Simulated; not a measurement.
Consider the energy change from cell B to cell A (H taken out, in a 1×1 slab cell, with one H per surface Mg). Reaction: cell B → cell A + H (atom). The sign is products less reactants.

Cell A: a sheet of composition MgB2 laid out as a (0001) plane of MgB2 (P6/mmm), 3 atoms, hexagonal cell of 3.08 Å (8.2 Å²), symmetry P6mm, 1.6 Å thick under 16 Å of vacuum, in-plane vectors held at the crystal's; planes from bottom to top: B2 | Mg, its two faces unlike (dipole correction applied); all atoms within 0.5 Å of the crystal's sites, so no reconstruction; a model cell; spin state with PBE: run without spin, k-point mesh 11×11×1.
```
MgB2
1.0
    3.07746     0.00000     0.00000
   -1.53873     2.66516     0.00000
    0.00000     0.00000    17.71933
B Mg
2 1
Cartesian
  0.00000   1.77678   8.03106
  1.53873   0.88839   8.03106
  0.00000   0.00000   9.65722
```

Cell B: a sheet of composition MgB2H laid out as a (0001) plane of MgB2 (P6/mmm), 4 atoms, hexagonal cell of 3.08 Å (8.2 Å²), symmetry P3m1, 2.8 Å thick under 15 Å of vacuum, in-plane vectors held at the crystal's; planes from bottom to top: B2 | Mg | H, its two faces unlike (dipole correction applied); added, foreign or displaced atoms, above the top plane: H bound to 3 Mg at 2.05 Å; a model cell; spin state with PBE: no moments, k-point mesh 11×11×1.
```
CELL_PARAMETERS angstrom
      3.07746     0.00000     0.00000
     -1.53873     2.66516     0.00000
      0.00000     0.00000    18.24912
ATOMIC_POSITIONS crystal
  B  0.33333 0.66667 0.42956
  B  0.66667 0.33333 0.43088
  Mg 0.00000 0.00000 0.52734
  H  0.33333 0.66667 0.58319
```

Reference: an isolated H atom (doublet) in a box of 11 × 11 × 12 Å.

Computed with an electronic-structure code (plane waves, PAW), the program's default PAW set, cutoff 420 eV. The structures are at rest with PBE, within the held lattices. Neutral cells; Fermi-Dirac smearing of at most 0.05 eV in the solids, energies taken to zero width. A dispersion term (D3(BJ), or D4 for r2SCAN) was computed beside these levels and is taken off wherever the name lacks it. Static lattices, no vibrational contributions. Values are for these cell sizes. Cell A has symmetry P6mm and got no random move, so less symmetric positions, which may lie lower, weren't tried. Cell B has symmetry P3m1 and got no random move, so less symmetric positions, which may lie lower, weren't tried.

Task: What is the computed value (PBE)?

Result: 2.35 eV, for cell B → cell A + H (atom).

The program is an electronic-structure code.
